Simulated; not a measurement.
Point defects in MoS2

The parent structure is a 9-atom supercell of MoS$_{2}$ in the 3R-MoS2 type structure (space group R3m, No. 160; a = 3.1754 Å, c = 18.5860 Å (hexagonal axes); layered, stacked along the Cartesian z axis) at its relaxed geometry.

One neutral defect a cell, atoms relaxed at fixed cell.

All numbers come from an electronic-structure code, r2SCAN+rVV10, PAW, cutoff 500 eV, no spin-orbit coupling, earlier PAW set.

| case | largest displacement of a host atom from its site in the perfect cell | pressure |
|---|---|---|
| perfect supercell | – | 0.0 GPa |
| H interstitial (started 2.07 Å from the nearest host atom) | 0.06 Å | (withheld) |
| Mo on a S site (antisite), symmetric start | 0.08 Å | -5.0 GPa |
| Pd on a S site | (withheld) | -3.6 GPa |
| Ru on a Mo site, symmetric start | 0.09 Å | 0.8 GPa |
| S vacancy | 0.06 Å | (withheld) |

What belongs in the blanks?


- H interstitial (started 2.07 Å from the nearest host atom), pressure: 0.9 GPa
- Pd on a S site, largest displacement of a host atom from its site in the perfect cell: 0.07 Å
- S vacancy, pressure: -4.5 GPa

The magnetic state is the one reached from the starting moments; the real material's order can differ, and small cells can't hold many antiferromagnetic ones. In so small a cell the defect repeats every few ångströms: this is an ordered compound, not a dilute defect. The mesh was chosen for an insulator and is coarse for the gapless case. Defects with a symmetric start kept the site's symmetry and may sit on a saddle; the others started slightly shaken. Starting moments died away, wholly or in part, for H interstitial (started 2.07 Å from the nearest host atom), Mo on a S site (antisite), Pd on a S site and Ru on a Mo site and more; another magnetic solution may exist.
